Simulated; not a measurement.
Take SnS in the GeS type structure (space group Pnma, No. 62; a = 11.155 Å, b = 4.000 Å, c = 4.261 Å) as the base.

(Cell as relaxed with PBE-D3(BJ).)

Levels (PAW): PBE-D3(BJ) (420 eV, without spin-orbit coupling); PBEsol-D3(BJ) (420 eV, no spin-orbit coupling).

Each level relaxes its own structure.

```tsv
base	PBE-D3(BJ)	PBEsol-D3(BJ)
volume per atom	23.77 Å³	22.17 Å³
band gap	0.70 eV	0.30 eV
```

It is then changed as follows: cell and atoms relaxed at a pressure of 9 GPa.

```tsv
quantity	PBE-D3(BJ)	PBEsol-D3(BJ)
shortest interatomic distance	2.571 Å	…
band gap	zero	…
```

Problem. Given the PBE-D3(BJ) results, estimate those of PBEsol-D3(BJ).

Solution. 
- shortest interatomic distance, PBEsol-D3(BJ): 2.550 Å
- band gap, PBEsol-D3(BJ): zero

PBE-D3(BJ)'s shortest interatomic distance lies 0.0202 Å above PBEsol-D3(BJ)'s (0.8 %); the two agree on the band gap. Neither level is exact; PBEsol-D3(BJ) is the comparison here, not a measurement.

A case with no gap was solved on a k-mesh chosen for an insulator, which is coarse for it. Load acts through the strain it causes; cell and atoms are relaxed under it. No phonon test of stability was made. Competing high-pressure phases were not computed. The final runs are not spin-polarised. At 9 GPa the PBEsol-D3(BJ) cell has relaxed into the more symmetric Cmcm structure, while the PBE-D3(BJ) cell is still Pnma, so the two distances belong to different forms of SnS. A zero or small gap of SnS under pressure 9 GPa can be the functional's error rather than a property of the material.
